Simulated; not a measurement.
## AlN under load (space group I-4m2): band-edge transport data

Here is the system:

```
AlN
1.0
    0.00000     2.17129     2.24047
    2.17129     0.00000     2.24047
    2.17129     2.17129     0.00000
Al N
1 1
Direct
  0.00000   0.00000   0.00000
  0.25000   0.25000   0.25000
```

Method: PBE with spin-orbit coupling, rigid bands (plane waves, PAW). Condition of this run: uniaxial stress along [001] of -4.5 GPa (compression positive) (the target of the relaxation). Cell: cell and atoms relaxed with PBEsol, then loaded as said.

The band gap is 3.22 eV and the electron conductivity mass (300 K, dilute) is 0.40 (x), 0.40 (y), 0.35 (z) mₑ. The hole conductivity mass (300 K, dilute) is 1.05 (x), 1.05 (y), 1.90 (z) mₑ and the effective density of states N_c (300 K) is 1.2e19 cm⁻³. The effective density of states N_v (300 K) is 3.2e20 cm⁻³ and the density-of-states mass, electrons comes out as 0.61 mₑ. The density-of-states mass, holes is 5.4 mₑ. The Seebeck coefficient, n-type 1e19 cm⁻³, 300 K comes out as -239 μV/K. The best n-type power factor at 300 K for τ = 10 fs (best axis; densities from 1e16 to 1e21 cm⁻³ tried, whether or not they can be reached) is 5.8 μW/(cm·K²) at 3e19 cm⁻³ and the Seebeck coefficient, p-type 1e19 cm⁻³, 300 K is 495 μV/K.

Rigid bands; masses and Seebeck coefficients take one relaxation time τ for all states and one kind of carrier; polarons and phonon drag are left out. Geometry: cell and atoms relaxed with PBEsol.

AlN under load (space group I-4m2) is not the form stable at room temperature and pressure; it is a metastable, high-pressure, high- or low-temperature or hypothetical form.
